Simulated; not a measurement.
The parent structure is Li$_{2}$S in the anti-fluorite structure (space group Fm-3m, No. 225).

```yaml
crystal:
  lattice:
    - [0.00000, 2.82746, 2.82746]
    - [2.82746, 0.00000, 2.82746]
    - [2.82746, 2.82746, 0.00000]
  atoms:
    - { symbol: Li, position: [0.25000, 0.25000, 0.25000] }
    - { symbol: Li, position: [0.75000, 0.75000, 0.75000] }
    - { symbol: S, position: [0.00000, 0.00000, 0.00000] }
```

Cartesian axes are those of the cell as printed.

Computed with an electronic-structure code, PBEsol, PAW, cutoff 420 eV, no SOC.

Strains are applied to the cell and any free atomic positions relax.

One change was made to it. Results:

| quantity | base | after |
|---|---|---|
| energy relative to the base (free energy F) | 0 meV/atom | +1.6 meV/atom |
| shortest interatomic distance | 2.449 Å | 2.432 Å |
| electron mass | 0.62 mₑ along k, 0.33 mₑ across (at X) | 0.60 mₑ along k, 0.33 mₑ across (at X) |
| band gap | 3.20 eV | 3.09 eV |

### Question
Which of these changes matches the shifts?
A. uniaxial strain ε_zz = −0.50 %
B. uniaxial strain ε_zz = −2.00 %
C. uniaxial strain ε_zz = +2.50 %
D. uniaxial strain ε_zz = +1.50 %

### Answer
B, uniaxial strain ε_zz = −2.00 %. For comparison, the band gap in the other runs: uniaxial strain ε_zz = +2.50 % gives 3.16 eV; uniaxial strain ε_zz = +1.50 % gives 3.18 eV; uniaxial strain ε_zz = −0.50 % gives 3.17 eV.

Effective masses come from finite differences of ±0.01 Å⁻¹. Along k means along the line from Γ to the band edge. Semilocal Kohn–Sham gaps tend to fall short of experiment. Stability against distortions was not tested.
